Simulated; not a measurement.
Consider Mg₂Si (space group Fm-3m, No. 225).

```
CELL_PARAMETERS angstrom
      0.00000     3.16894     3.16894
      3.16894     0.00000     3.16894
      3.16894     3.16894     0.00000
ATOMIC_POSITIONS crystal
  Si 0.00000 0.00000 0.00000
  Mg 0.25000 0.25000 0.25000
  Mg 0.75000 0.75000 0.75000
```

Cartesian axes are those of the cell as printed.

All numbers come from an electronic-structure code, r2SCAN, PAW, cutoff 500 eV, no SOC.

For the base:

Volume per atom: 21.22 Å³
Valence-band top at Γ: 0.00, 0.00, 0.00 eV

It is then changed as follows: biaxial strain −2.56 %, plane normal [111], relaxed out of plane (Cartesian); in-plane vectors clamped, the third vector and the atoms free.

Question: What does the calculation give for the volume per atom, valence-band top at Γ and in-plane stress after the change?

Answer: The volume per atom drops by 0.86 Å³, from 21.22 Å³ to 20.36 Å³; the valence-band top at Γ (three highest levels, from the VBM) goes from 0.00, 0.00, 0.00 eV to 0.00, 0.00, -0.24 eV; the mean in-plane stress (compression positive) comes out as +4.0 GPa.

The levels and masses belong to the bands next to the band gap. Stability against distortions was not tested.
